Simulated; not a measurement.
# A computed series for InSe: thickness series

Take InSe (space group P-6m2, No. 187; a = 4.0364 Å, c = 16.6110 Å; a cell from a computed database, its experimental status unchecked; layered, stacked along the Cartesian z axis) as the base.

Free-standing slabs (2 atom(s) a layer) normal to the stacking axis with 15 Å of vacuum; in-plane cell relaxed.

The values are results of PBE-D3(BJ) (PAW; 420 eV plane waves; without spin-orbit coupling), earlier PAW set, not measurements.

Notes on the quantities. excess energy per area of both faces: slab less bulk energy over the cell's area: twice a surface energy; uncertain by up to 0.07 J/m²; layer's space group: with vacuum.

```csv
variant,band gap,thickness between the outermost nuclei,shortest interatomic distance,excess energy per area of both faces,layer's space group
base,0.29 eV,–,266.0 pm,–,–
1 layer,zero,1.23 Å,271.7 pm,1.36 J/m²,P3m1 (No. 156)
2 layers,1.63 eV,5.39 Å,266.2 pm,0.31 J/m²,P-6m2 (No. 187)
3 layers,zero,9.48 Å,267.2 pm,1.5 J/m²,P3m1 (No. 156)
```

The excess energy carries the mismatch between the slab's and the bulk's meshes. Whether these cells are dynamically stable was not tested. All final runs are without spin polarisation. A zero or small gap of InSe can be the functional's error rather than a property of the material.
